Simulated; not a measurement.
Cubic perovskite CsPbF3 was calculated with r²SCAN+rVV10 (plane waves, PAW).

Run with plane-wave cutoff 560 eV, 8×8×8 k mesh, Fermi–Dirac smearing 0.01 eV, scalar-relativistic PAW data made under PBE.

Results at a series of volumes:

| V (Å³/atom) | E − E_lowest (meV/atom) | P (GPa) |
|---|---|---|
| 20.809 | 13.65 | 3.50 |
| 21.252 | 5.83 | 2.19 |
| 21.695 | 1.40 | 1.03 |
| 22.137 | 0.00 | 0.00 |
| 22.580 | 1.29 | -0.92 |
| 23.023 | 4.99 | -1.74 |
| 23.466 | 10.82 | -2.47 |

Q: Estimate the bulk modulus from the pressures at 21.695 and 22.580 Å³/atom, and compare it with a fit to all energies.

A: B = −V dP/dV. Between V = 21.695 and 22.580 Å³/atom, dP/dV = (-0.92 − (1.03))/(22.580 − 21.695) = -2.20 GPa per Å³/atom; at the midpoint 22.137 Å³/atom this gives B ≈ 48.8 GPa. The third-order Birch–Murnaghan fit gives V0 = 22.137 Å³/atom, B0 = 48.7 GPa, B′ = 4.8, which lies within 1 % of that estimate.

Spin–orbit coupling is not included; it can shift volumes and moduli of such heavy elements.

The computed numbers hold no vibrational or temperature effects.

Computing time: very roughly 4 core-minutes.

The program is a code for electronic structure.
